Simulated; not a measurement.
The boundary is one mirror-built cell; no search for the lowest one was made.

System: mirror twin boundary on (112) in AlRu (Pm-3m), on a plane of AlRu, the half below it mirrored, in-plane lattice of the filed cell; relaxed on a coarser mesh with the in-plane cell held.

The resistance of the junction is A R = A (h/e²)[1/T − 1/(2N₁) − 1/(2N₂)] a spin, with T the transmission and N₁, N₂ the leads' channels in a cell of area A; the spins conduct in parallel.

Values are means of three energies within 0.05 eV of the Fermi level, on a potential converged at a Fermi-Dirac width of 0.05 eV. Resistances leave out the leads' Sharvin resistance. Spin-orbit coupling is left out.

**Question.** State the specific resistance of the junction and the share of channels that pass according to PBE run with an electronic-structure code.

**Answer.** AR = 0.61 × 10⁻¹⁵ Ω m²; 55 % of the channels of the narrower lead pass.
